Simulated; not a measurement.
TaC: thickness series

The parent structure is TaC in the rock salt structure (space group Fm-3m, No. 225; a = 4.476 Å). Axes: x, y, z lie along the cube axes.

Free-standing slabs (2 atom(s) a layer) normal to the z axis with 15 Å of vacuum; in-plane cell held at bulk.

Method: PBE (PAW, spin-orbit coupling left out).

Notes on the quantities. layer's space group: with vacuum; excess energy per area of both faces: slab less bulk energy over the cell's area: twice a surface energy; uncertain by up to 0.2 J/m².

```tsv
case	layer's space group	excess energy per area of both faces	thickness between the outermost nuclei	shortest interatomic distance
base	–	–	–	2.238 Å
1 layer	P4/mmm (No. 123)	–	–	2.238 Å
2 layers	P4/nmm (No. 129)	___	2.29 Å	___
3 layers	P4/mmm (No. 123)	3.1 J/m²	4.65 Å	2.086 Å
4 layers	P4/nmm (No. 129)	3.1 J/m²	6.82 Å	2.050 Å
5 layers	P4/mmm (No. 123)	3.1 J/m²	9.10 Å	2.108 Å
6 layers	P4/nmm (No. 129)	2.9 J/m²	11.31 Å	2.079 Å
7 layers	P4/mmm (No. 123)	3.1 J/m²	13.52 Å	2.065 Å
```

### Question
Some entries are withheld; estimate them.

### Answer

- 2 layers, excess energy per area of both faces: 3.4 J/m²
- 2 layers, shortest interatomic distance: 2.158 Å

Slab and bulk use different k-meshes, which limits the precision of the excess energy. Stability against distortions was not tested. The final runs are not spin-polarised. An odd electron count without spin: TaC.
